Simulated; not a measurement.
Worked example: zone-centre phonon calculation of AgO (Cccm, 4 atoms in the cell).

Method of the run: LDA (PW92), default PAW files made with PBE (plane waves).

```yaml
crystal:
  lattice:
    - [2.32635, -2.33977, 0.00000]
    - [2.32635, 2.33977, 0.00000]
    - [0.00000, 0.00000, 5.56411]
  atoms:
    - { symbol: Ag, position: [0.50000, 0.00000, 0.50000] }
    - { symbol: Ag, position: [0.00000, 0.50000, 0.00000] }
    - { symbol: O, position: [0.00000, 0.00000, 0.25000] }
    - { symbol: O, position: [0.00000, 0.00000, 0.75000] }
```

Reference input (self-consistent single point, DFT, LDA (PW92), plane waves, default PAW files made with PBE): basis.ecutwfc = 420 eV; kpoints.mp_grid.grid = 10 10 6; hamiltonian.xc = lda; hamiltonian.pseudopotentials = {kind: paw} (the program's default PAW files); scf.occupations.method = gaussian; scf.occupations.width = 0.1 eV. This run's input differs from it in these lines:

Input:
```diff
@@ -11,3 +11,3 @@
 basis:
-  ecutwfc: 420.0
+  ecutwfc: 250.0
 kpoints:
@@ -23,6 +23,4 @@
     width: 0.1
-output:
-  forces: true
-  eigenvalues: true
-  stress: true
+phonons:
+  method: dfpt
```

Output (repeated stretches shortened):

```
SCF iter   1: F=—  HF=-16015.722649 eV  |F-HF|=—  |Δ(HF+E_count)|=         —  Δρ=6.89e-2  dr2=1.50e0  ethr=1.77e-3  ⟨swp⟩=4.2  Hψ=20433  notcnv=0
all-band conjugate gradients solve this SCF's bands
preconditioner: auto → LDOS
SCF iter   2: F=—  HF=-16015.582042 eV  |F-HF|=—  |Δ(HF+E_count)|=   1.41e-1  Δρ=5.27e-2  dr2=1.18e0  ethr=1.77e-3  ⟨swp⟩=2.1  Hψ=14064  notcnv=0  defer=108
   [... lines left out ...]
SCF iter   8: F=—  HF=-16015.167911 eV  |F-HF|=—  |Δ(HF+E_count)|=  3.93e-10  Δρ=4.89e-7  dr2=1.09e-10  ethr=1.15e-11  ⟨swp⟩=2.4  Hψ=10246  notcnv=0  defer=92
SCF iter   9: F=-16015.167911 eV  HF=-16015.167911 eV  |F-HF|=1.82e-12  |Δ(HF+E_count)|=  1.09e-11  Δρ=4.56e-8  dr2=1.31e-12  ethr=1.00e-12  ⟨swp⟩=6.9  Hψ=26346  notcnv=0
the search or the solves at the SCF's close seem to have found levels that the self-consistency loop had missed (the run counts 2) …
SCF 1 converged in 9 iterations: F = -16015.167911 eV  dr2 = 1.31e-12
DFPT response loops at Γ: preconditioner auto → Kerker (q_TF=auto, 2.642 Å⁻¹) (partly filled bands, converged f_vac=0.086) …
Free energy (F): -16015.167911 eV
Internal energy: -16015.155964 eV  (E = F + TS)
E sigma→0 (E₀):  -16015.161938 eV
Entropy (-TS):   -0.011947 eV (-2.987 meV/atom)
Fermi energy:    9.679076 eV
--- Phonons (Γ-DFPT): 6 representative perturbations + reference, on 208 of 600 k-points (Σ response iterations 21) ---
  k mesh reduced under 2 symmetry operations, with k and −k counted as one. Each operation leaves every solved displacement unchanged or reverses it
  ASR residual: 2.290e-5 → 0.000e0 eV/Å²; symmetrization residual: 3.567e-6 eV/Å²
  ASR residual per site (eV/Å²): 1.32e-5 1.32e-5 2.29e-5 2.29e-5
  Γ frequencies (cm⁻¹): 0.00 0.00 0.00 120.26 120.89 172.09 199.24 200.31 268.90 327.30 327.43 350.60
  non-analytic LO–TO correction: not included (Born effective charges unavailable; polar crystals: no LO–TO splitting at Γ)
```

The run converged in 9 iterations. 

Summary of the result:
```
Item                                                                                                     Value
--------------------------------------------------------  ----------------------------------------------------
Free energy E − TS (on the zero of these files)                                                 -16015.1679 eV
Fermi level (on the code's own zero)                                                                   9.68 eV
Zone-centre frequencies (cm⁻¹; negative means imaginary)  0, 0, 0, 120, 121, 172, 199, 200, 269, 327, 327, 351
```

This Cccm cell is not the monoclinic phase that AgO takes at ambient conditions. The run had no spin polarisation, so magnetic states were not tried. The starting cell comes from a database of computed structures (which also holds hypothetical and non-ambient phases and stackings), without a prior relaxation at this level. Its lattice was rescaled by up to half a per cent. The cutoff of 250 eV lies below the 420 eV of the reference input, so the frequencies may not be converged.

Cost on one core of a shared machine: roughly 3 min.
